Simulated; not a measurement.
**HgS, pressure series**

Take HgS in the zinc blende structure (space group F-43m, No. 216; a = 5.9284 Å) as the base.

Cell and atoms are relaxed at each pressure.

All numbers come from r2SCAN, spin-orbit coupling left out.

Notes on the quantities. enthalpy: H = E + PV relative to the base's energy.

| variant | volume per atom | enthalpy |
|---|---|---|
| base | 26.05 Å³ | – |
| pressure −2 GPa | 27.04 Å³ | -0.33 eV/atom |
| pressure −1 GPa | 26.51 Å³ | -0.16 eV/atom |
| pressure 0.3 GPa | 25.91 Å³ | +0.05 eV/atom |
| pressure 0.7 GPa | 25.74 Å³ | +0.11 eV/atom |
| pressure 1.5 GPa | 25.42 Å³ | +0.24 eV/atom |
| pressure 3 GPa | 24.88 Å³ | +0.48 eV/atom |
| pressure 5 GPa | 24.24 Å³ | +0.78 eV/atom |
| pressure 7.5 GPa | 23.55 Å³ | +1.16 eV/atom |
| pressure 10 GPa | 22.96 Å³ | +1.52 eV/atom |

A case with no gap was solved on a k-mesh chosen for an insulator, which is coarse for it. Load acts through the strain it causes; cell and atoms are relaxed under it. No phonon test of stability was made. Tetrahedral semiconductors of this kind turn to denser phases somewhere between about 1 and 50 GPa; those were not computed, so compressed cells here can lie past the real transition. The final runs are not spin-polarised.
